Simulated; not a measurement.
Subject: the energy of one form of TaNO over another. The value is E(A) − E(B), in meV per atom.

A: TaNO (Pca2₁), 12 atoms in the cell; this is a structure built by hand that this text hasn't matched to a measured one, k-point mesh 8×8×8 on the run's own vectors.
```
CELL_PARAMETERS angstrom
      0.00000     4.90203     0.00000
      0.00000     0.00000     5.03008
      5.15450     0.00000     0.00000
ATOMIC_POSITIONS crystal
  Ta 0.28437 0.23940 0.02840
  Ta 0.71563 0.73940 0.97160
  Ta 0.71563 0.23940 0.52840
  Ta 0.28437 0.73940 0.47160
  O  0.06571 0.12245 0.37148
  O  0.93429 0.62245 0.62852
  O  0.93429 0.12245 0.87148
  O  0.06571 0.62245 0.12852
  N  0.54019 0.99415 0.23271
  N  0.45981 0.49415 0.76729
  N  0.45981 0.99415 0.73271
  N  0.54019 0.49415 0.26729
```

B: TaNO (P2₁/c), 12 atoms in the cell, k-point mesh 8×8×8 on the run's own vectors.
```
CELL_PARAMETERS angstrom
      5.00317     0.00000    -0.00698
      0.00000     5.06089     0.00000
     -0.87404     0.00000     5.14659
ATOMIC_POSITIONS crystal
  Ta 0.29355 0.45418 0.71606
  Ta 0.70645 0.54582 0.28394
  Ta 0.70645 0.95418 0.78394
  Ta 0.29355 0.04582 0.21606
  N  0.44376 0.74404 0.97898
  N  0.55624 0.25596 0.02102
  N  0.55624 0.24404 0.52102
  N  0.44376 0.75596 0.47898
  O  0.06212 0.32506 0.34756
  O  0.93788 0.67494 0.65244
  O  0.93788 0.82506 0.15244
  O  0.06212 0.17494 0.84756
```

Plane-wave PAW calculations with the program, its PAW set soft_1, cutoff 420 eV. The structures are at rest with PBE; other levels are single points on them. HSE06 runs on coarser k-point meshes, mended by the PBE difference between the two meshes. Neutral cells; Fermi-Dirac smearing of at most 0.05 eV in the solids, energies taken to zero width. The lattices are those relaxed with PBE, so at other levels the solids can be strained, which adds to the spread. A dispersion term (D3(BJ), or D4 for r2SCAN) was computed beside these levels and is taken off wherever the name lacks it. No zero-point or thermal terms. Cells are local rest points, mostly with their start's symmetry. The runs are scalar-relativistic, without spin-orbit coupling. No phonons were computed, so the higher form may be unstable once its symmetry is let go.

Problem. Predict the value from PBE.

Solution. 63 meV/atom for A less B, so TaNO (P2₁/c) (B) lies lower.

Problem. How does the value move with the functional?

Solution. 
```tsv
Method	value (meV/atom)	less PBE
HSE06	64	1
```

The levels shown span only 1 meV/atom, too little to tell them apart.
